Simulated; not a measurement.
## How far PBE and r2SCAN part for Y, Y → Gd

Take Y in the hcp (Mg type) structure (space group P6_3/mmc, No. 194; a = 3.656 Å, c = 5.679 Å) as the base.

(Cell as relaxed with PBE.)

Levels (PAW, earlier PAW set): PBE (420 eV, scalar-relativistic without spin-orbit coupling); r2SCAN (500 eV, scalar-relativistic without spin-orbit coupling).

Each level relaxes its own structure.

```json
[
 {"base": "volume per atom", "PBE": "32.86 Å³", "r2SCAN": "33.46 Å³"},
 {"base": "lattice parameter a", "PBE": "365.6 pm", "r2SCAN": "368.3 pm"},
 {"base": "band gap", "PBE": "zero", "r2SCAN": "zero"}
]
```

The change: full substitution Y → Gd; the structure is relaxed again.

```csv
quantity,PBE,r2SCAN
c/a ratio,1.599,(withheld)
shortest interatomic distance,359.8 pm,(withheld)
largest site moment,7.37 μB,(withheld)
```

### Question
Given the PBE results, estimate those of r2SCAN.

### Answer

- c/a ratio, r2SCAN: 1.624
- shortest interatomic distance, r2SCAN: 362.5 pm
- largest site moment, r2SCAN: 7.58 μB

PBE's c/a ratio lies 0.0244 below r2SCAN's; PBE's shortest interatomic distance lies 2.7 pm below r2SCAN's (0.8 %); PBE's largest site moment lies 0.216 μB below r2SCAN's. Neither level is exact; r2SCAN is the comparison here, not a measurement.

The magnetic state is the one reached from the starting moments; the real material's order can differ, and small cells can't hold many antiferromagnetic ones. The state of the 4f shell was not checked for lower solutions. Whether these cells are dynamically stable was not tested. Spin-polarised in the final run: PBE Gd and r2SCAN Gd; the other runs are not.
